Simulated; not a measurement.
Consider NbSi2 (space group P6_422, No. 181; a = 4.8104 Å, c = 6.6183 Å).

(Cell as relaxed with PBE.)

Levels (PAW, earlier PAW set): PBE (420 eV, no SOC); r2SCAN (500 eV, spin-orbit coupling left out).

Each level relaxes its own structure.

```
base                      PBE    r2SCAN
-------------------  --------  --------
volume per atom      14.74 Å³  14.56 Å³
lattice parameter a   4.810 Å   4.794 Å
band gap                 zero      zero
```

Perturbation: a hydrostatic pressure of 15 GPa.

| quantity | PBE | r2SCAN |
|---|---|---|
| c/a ratio | 1.385 | 1.383 |
| shortest interatomic distance | 2.520 Å | 2.509 Å |

PBE's shortest interatomic distance lies 0.011 Å above r2SCAN's (0.5 %). Neither level is exact; r2SCAN is the comparison here, not a measurement.

Load acts through the strain it causes; cell and atoms are relaxed under it. Stability against distortions was not tested. Competing high-pressure phases were not computed. The final runs are not spin-polarised. An odd electron count without spin: NbSi2.
